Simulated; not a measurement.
Antifluorite Li₂S: band gap by level of theory

No measured gap is used here.

```json
[
 {"level (code)": "LDA", "value (eV)": "3.17 (indirect)", "cell (Å³/atom)": "15.51"},
 {"level (code)": "PBE", "value (eV)": "3.39 (indirect)", "cell (Å³/atom)": "15.51"},
 {"level (code)": "PBE-D3(BJ)", "value (eV)": "3.34", "cell (Å³/atom)": "14.40"},
 {"level (code)": "PBE-D4", "value (eV)": "3.37", "cell (Å³/atom)": "14.97"},
 {"level (code)": "r²SCAN", "value (eV)": "(withheld)", "cell (Å³/atom)": "15.51"},
 {"level (code)": "HSE06", "value (eV)": "(withheld)", "cell (Å³/atom)": "15.51"},
 {"level (code)": "PBE0", "value (eV)": "(withheld)", "cell (Å³/atom)": "15.51"},
 {"level (code)": "r²SCAN0", "value (eV)": "5.31 (indirect)", "cell (Å³/atom)": "15.51"},
 {"level (code)": "Hartree–Fock", "value (eV)": "10.45 (indirect)", "cell (Å³/atom)": "15.51"},
 {"level (code)": "G0W0@PBEsol", "value (eV)": "5.13 (indirect)", "cell (Å³/atom)": "15.51"},
 {"level (code)": "G0W0@r²SCAN", "value (eV)": "5.48 (indirect)", "cell (Å³/atom)": "15.51"}
]
```

Q: Some entries are withheld; supply them.

A: 
- r²SCAN, value (eV): 3.88 (indirect)
- HSE06, value (eV): 4.34 (indirect)
- PBE0, value (eV): 5.03 (indirect)

Computed values are for a static lattice. Values are at the measured cell; PBE-D3(BJ) at the level's own equilibrium cell; PBE-D4 at the level's own equilibrium cell. Cutoffs and k meshes differ between the levels. The program's density-functional and Hartree–Fock values are scalar-relativistic unless marked +SOC, with PAW data made under PBE.
